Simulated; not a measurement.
## Ga2O3, response to strain

Base system: Ga2O3 in the corundum structure (space group R-3c, No. 167; a = 4.950 Å, c = 13.306 Å (hexagonal axes)). Axes: x lies along a and z along c of the hexagonal cell.

Strains are applied to the cell and any free atomic positions relax.

Computed with Kohn–Sham DFT with the LDA functional, run with PAW and 420 eV plane waves, spin-orbit coupling left out. The valence-band maximum lies away from the symmetry points, so the gaps depend on which k-points are sampled, and differences of a few hundredths of an eV between rows are not resolved.

| change | band gap | smallest direct gap | shortest interatomic distance | gap character |
|---|---|---|---|---|
| base | 3.04 eV | 3.31 eV | 1.911 Å | – |
| tensor shear ε_xz = +0.40 % | 3.06 eV | 3.31 eV | ___ | indirect, k = (1/4, 0, -0.125) in the run's primitive reciprocal basis → Γ |
| tensor shear ε_xz = +1.60 % | 3.04 eV | 3.30 eV | 1.898 Å | indirect, k = (0.125, 0, -1/4) in the run's primitive reciprocal basis → Γ |
| tensor shear ε_xz = +2.00 % | 3.04 eV | 3.29 eV | ___ | indirect, k = (0.125, 0, -1/4) in the run's primitive reciprocal basis → Γ |
| tensor shear ε_xz = +1.20 % | 3.05 eV | 3.30 eV | 1.901 Å | indirect, k = (0.125, 0, -1/4) in the run's primitive reciprocal basis → Γ |
| tensor shear ε_xz = +0.80 % | 3.05 eV | 3.31 eV | 1.905 Å | indirect, k = (1/4, 0, -0.125) in the run's primitive reciprocal basis → Γ |

Task: What belongs in the blanks?

Result: 
- tensor shear ε_xz = +0.40 %, shortest interatomic distance: 1.908 Å
- tensor shear ε_xz = +2.00 %, shortest interatomic distance: 1.894 Å

No phonon test of stability was made. Labels are those of the standard path for the cell's own space group.
